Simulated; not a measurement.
System: TeO2 (P4₁2₁2, No. 92). Method: r²SCAN (plane waves, PAW).

Run with plane-wave cutoff 560 eV, 8×8×6 k mesh (along the axes of the cell as run), Fermi–Dirac smearing 0.01 eV, scalar-relativistic PAW data made under PBE.

Computed at the level's own relaxed cell.

Q: Predict the band gap, direct gap at Γ, equilibrium lattice constant a and lattice parameter c.

A: 
- band gap: 3.45 eV (on the SCF k mesh)
- direct gap at Γ: 3.88 eV
- equilibrium lattice constant a: 4.845 Å
- lattice parameter c: 7.708 Å

Spin–orbit coupling is not included.

The result took around 21 core-minutes (rough).

The program is a first-principles code.
